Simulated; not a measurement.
Start of a relaxation of PtSe2 on PtSe2 on PtSe2 on PtSe2 on PtSe2 (PtSe2 octahedral (1T); facing Se atop Se, which symmetry holds and which is mostly a maximum against sliding):

```xyz
15
Lattice="3.7067 0.0000 0.0000 -1.8534 3.2101 0.0000 0.0000 0.0000 43.5000" Properties=species:S:1:pos:R:3 pbc="T T T"
Se     1.8534     1.0700     9.0000
Pt     0.0000     0.0000    10.3100
Se     0.0000     2.1401    11.6200
Se     0.0000     2.1401    14.7200
Pt     0.0000     0.0000    16.0300
Se     1.8534     1.0700    17.3400
Se     1.8534     1.0700    20.4400
Pt     0.0000     0.0000    21.7500
Se     0.0000     2.1401    23.0600
Se     0.0000     2.1401    26.1600
Pt     0.0000     0.0000    27.4700
Se     1.8534     1.0700    28.7800
Se     1.8534     1.0700    31.8800
Pt     0.0000     0.0000    33.1900
Se     0.0000     2.1401    34.5000
```

All values below come from PBE+D3(BJ) (plane waves to 420 eV, PAW). Spin–orbit coupling is left out. Its k-point mesh 9×9×1, Fermi–Dirac width 0.01 eV. A dipole correction is on.

Held fixed: the whole cell; free forces relaxed under 0.012 eV/Å.

Task: What does it relax into, and how much energy is released?

Result: The energy falls by 0.348 eV, and the end has space group P-3m1, which the start had and the run cannot lower; the largest move of an atom within the cell is 1.013 Å (Se15).

```xyz
15
Lattice="3.7067 0.0000 0.0000 -1.8534 3.2101 0.0000 0.0000 0.0000 43.5000" Properties=species:S:1:pos:R:3 pbc="T T T"
Se     1.8534     1.0700     7.9871
Pt     0.0000     0.0000     9.3140
Se     0.0000     2.1401    10.6358
Se     0.0000     2.1401    14.2173
Pt     0.0000     0.0000    15.5404
Se     1.8534     1.0700    16.8627
Se     1.8534     1.0700    20.4279
Pt     0.0000     0.0000    21.7500
Se     0.0000     2.1401    23.0721
Se     0.0000     2.1401    26.6373
Pt     0.0000     0.0000    27.9596
Se     1.8534     1.0700    29.2827
Se     1.8534     1.0700    32.8642
Pt     0.0000     0.0000    34.1860
Se     0.0000     2.1401    35.5129
```
